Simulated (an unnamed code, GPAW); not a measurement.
An unnamed-code input for a self-consistent single point of RbBH4 (F-43m, 6 atoms in the cell) (DFT, PBEsol, plane waves, PAW files made with PBE):

Unnamed-code input:
```yaml
# RbBH4
crystal:
  lattice:
    - [0.000000, 3.384175, 3.384175]
    - [3.384175, 0.000000, 3.384175]
    - [3.384175, 3.384175, 0.000000]
  atoms:
    - { symbol: Rb, position: [0.000000, 0.000000, 0.000000] }
    - { symbol: B, position: [0.500000, 0.500000, 0.500000] }
    - { symbol: H, position: [0.602420, 0.602420, 0.602420] }
    - { symbol: H, position: [0.192740, 0.602420, 0.602420] }
    - { symbol: H, position: [0.602420, 0.602420, 0.192740] }
    - { symbol: H, position: [0.602420, 0.192740, 0.602420] }
kpoints:
  mp_grid:
    grid: [6, 6, 6]
hamiltonian:
  xc: pbesol
  pseudopotentials:
    paw: { folder: ./paw }
    kind: paw
scf:
  occupations:
    method: fixed
output:
  forces: true
  eigenvalues: true
  stress: true
```

Problem. Translate this input to GPAW.

Solution. One input that does it (others would too):

```python
from ase import Atoms
from ase.units import GPa
from gpaw import GPAW

atoms = Atoms(['Rb', 'B', 'H', 'H', 'H', 'H'],
              cell=[[0.000000, 3.384175, 3.384175],
                    [3.384175, 0.000000, 3.384175],
                    [3.384175, 3.384175, 0.000000]],
              scaled_positions=[[0.000000, 0.000000, 0.000000],
                                [0.500000, 0.500000, 0.500000],
                                [0.602420, 0.602420, 0.602420],
                                [0.192740, 0.602420, 0.602420],
                                [0.602420, 0.602420, 0.192740],
                                [0.602420, 0.192740, 0.602420]],
              pbc=True)

calc = GPAW(mode={'name': 'pw', 'ecut': 950},
            xc='PBEsol',
            kpts={'size': (6, 6, 6), 'gamma': True},
            occupations={'name': 'fermi-dirac', 'width': 0.0},
            nbands=-4,
            convergence={'forces': 0.001, 'bands': -2},
            symmetry={'symmorphic': False, 'tolerance': 0.0005},
            maxiter=120,
            txt='-')

atoms.calc = calc

energy = atoms.get_potential_energy()
print('Energy (eV):', round(energy, 6))
forces = atoms.get_forces()
print('Forces (eV/Ang):')
print(forces.round(5))
stress = atoms.get_stress()
print('Stress (GPa, Voigt):', (stress / GPa).round(4))
```

Basis settings and potentials, where a program has them, do not carry over. This input uses DFT PBEsol, plane waves, GPAW PAW datasets PBEsol (made by gpaw-setup).

The starting cell comes from a database of computed structures (which also holds hypothetical and non-ambient phases and stackings), without a prior relaxation at this level. For this run, on top of that: lattice scaled by 0.98.
